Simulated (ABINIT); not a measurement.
Worked example: self-consistent single point of Mg3Sb2 (P-3m1, 5 atoms in the cell) in ABINIT.

Level of theory: PBE, norm-conserving pseudopotentials (PseudoDojo nc-sr-05 PBE standard) (plane waves; ABINIT).

The change in words: lattice scaled by 0.98. Reference geometry:
```
CELL_PARAMETERS angstrom
      4.50256     0.00000     0.00000
     -2.25128     3.89933     0.00000
      0.00000     0.00000     7.13391
ATOMIC_POSITIONS crystal
  Mg 0.00000 0.00000 0.00000
  Mg 0.33333 0.66667 0.36662
  Mg 0.66667 0.33333 0.63338
  Sb 0.33333 0.66667 0.77187
  Sb 0.66667 0.33333 0.22813
```

Reference input (self-consistent single point, DFT, PBE, plane waves, norm-conserving pseudopotentials (PseudoDojo nc-sr-05 PBE standard)): pseudos = [Mg.upf, Sb.upf]; ecut = 42 Ha; ixc = 11; occopt = 3; tsmear = 0.05 eV; ngkpt = 7 7 4; nshiftk = 1; shiftk = 0 0 0; potentials = PseudoDojo nc-sr-05 PBE standard; nband = 39; kptopt = 1; nstep = 100. This run's input differs from it in these lines:

```diff
@@ -3,6 +3,6 @@
 pseudos "Mg.upf, Sb.upf"
-acell 8.5086048865 8.5086048865 13.4811266491
+acell 8.3384325631 8.3384325631 13.2115043051
 rprim
-         1.0000000000    0.0000000102    0.0000000000
-        -0.5000000088    0.8660253987    0.0000000000
+         1.0000000000   -0.0000000297    0.0000000000
+        -0.4999999743    0.8660254186    0.0000000000
          0.0000000000    0.0000000000    1.0000000000
```

Output (repeated stretches shortened):

```
--- !BeginCycle
solver: {iscf: 7, nstep: 100, nline: 4, wfoptalg: 0, }
tolerances: {tolvrs: 1.00E-12, }
...

     iter   Etot(hartree)      deltaE(h)  residm     vres2
 ETOT  1  -359.44604458724    -3.594E+02 7.425E-01 1.454E+02
 ETOT  2  -360.11060636889    -6.646E-01 1.616E-02 9.787E+00
 ETOT  3  -360.11186079338    -1.254E-03 6.406E-03 1.054E+00
 ETOT  4  -360.11204228660    -1.815E-04 4.162E-03 6.980E-02
 ETOT  5  -360.11204744893    -5.162E-06 3.463E-03 1.496E-02
   [... 4 lines left out ...]
 ETOT 10  -360.11204941859     4.036E-12 7.808E-05 3.029E-08
 ETOT 11  -360.11204941860    -1.319E-11 6.865E-05 4.313E-10
 ETOT 12  -360.11204941859     7.446E-12 4.466E-05 3.146E-12
 ETOT 13  -360.11204941860    -5.969E-12 4.467E-05 1.035E-13
 At SCF step   13       vres2   =  1.04E-13 < tolvrs=  1.00E-12 =>converged.

 Cartesian components of stress tensor (hartree/bohr^3)
  sigma(1 1)= -2.45198321E-04  sigma(3 2)=  0.00000000E+00
  sigma(2 2)= -2.45198320E-04  sigma(3 1)=  0.00000000E+00
  sigma(3 3)= -2.23880623E-04  sigma(2 1)=  3.11733067E-13

 ----iterations are completed or convergence reached----

 reduced coordinates (array xred) for    5 atoms
       0.000000000000      0.000000000000      0.000000000000
       0.333333333333      0.666666666667      0.366620000000
       0.666666666667      0.333333333333      0.633380000000
       0.333333333333      0.666666666667      0.771870000000
       0.666666666667      0.333333333333      0.228130000000
 cartesian forces (eV/Angstrom) at end:
    1      0.00000000000000    -0.00000000000000    -0.00000000000000
   [... lines left out ...]
 Fermi (or HOMO) energy (hartree) =   0.15262   Average Vxc (hartree)=  -0.35393
 Fermi (or HOMO) energy (eV) =   4.15304   Average Vxc (eV)=  -9.63087
   [... lines left out ...]
total_energy        : -3.60112049418599E+02
total_energy_eV     : -9.79914720934080E+03
band_energy         : -6.01083656356607E+01
...

-Cartesian components of stress tensor (GPa)         [Pressure=  7.0049E+00 GPa]
- sigma(1 1)= -7.21398246E+00  sigma(3 2)=  0.00000000E+00
- sigma(2 2)= -7.21398243E+00  sigma(3 1)=  0.00000000E+00
- sigma(3 3)= -6.58679423E+00  sigma(2 1)=  9.17150193E-09

 Calculation completed.
```

The run converged in 13 iterations. Against the reference run the free energy goes up by 46.0 meV/atom, the pressure goes from 3.14 to 7.00 GPa and the largest force goes from 0.257 to 0.442 eV/Å.

The starting cell comes from a database of computed structures (which also holds hypothetical and non-ambient phases and stackings), without a prior relaxation at this level. Its lattice was rescaled by a random factor within 2.5 % of one. For this run, on top of that: lattice scaled by 0.98. With a pressure of about 7 GPa the cell is away from its equilibrium volume at this level. The run gives no clean gap (levels at the Fermi energy touch, overlap or are partly filled at this smearing), which alone does not show that the compound is a metal.

Cost on one core of a shared machine: roughly 6 min.
